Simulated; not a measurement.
# Formation enthalpy of NiAs-type NiAs: levels of theory against measurement

Reference value: -0.373 eV/atom (measured, 298 K, copied from a table, unchecked, not corrected to a static lattice; as tabulated in Wang et al. (2021), doi:10.1038/s41598-021-94550-5).

```csv
level (code),value (eV/atom),difference (eV/atom)
LDA,-0.351,+0.022
PBE,-0.281,+0.092
r²SCAN,-0.291,+0.082
HSE06,-0.352,+0.021
PBE0,-0.331,+0.042
```

Any of these levels can be the nearest once the reference is moved by up to 0.100 eV/atom (a margin picked here for doubts on the reference and the settings, and for temperature and zero-point motion) and values within 0.010 eV/atom count as equal.

The reference isn't brought to a static lattice, while the calculations are for one, so the differences are not the levels' errors alone.  PBE, r²SCAN, PBE0: the arsenic that serves as reference has a cell well above its measured volume. This is worst under PBE0 (31.1 Å³/atom) and r²SCAN (28.4 Å³/atom, against 22.8 under PBE), where the layers have moved apart and a gap has opened, though real grey arsenic is a semimetal. At all five levels NiAs was run without spin polarisation (the nickel reference with it), so a magnetic state of NiAs can have been missed. Each level is taken at its own relaxed cell. Cutoffs and k meshes differ between the levels. The program's density-functional and Hartree–Fock values are scalar-relativistic unless marked +SOC, with PAW data made under PBE.

Differences are worked out from the printed values.

The program is a quantum-chemistry and plane-wave code.
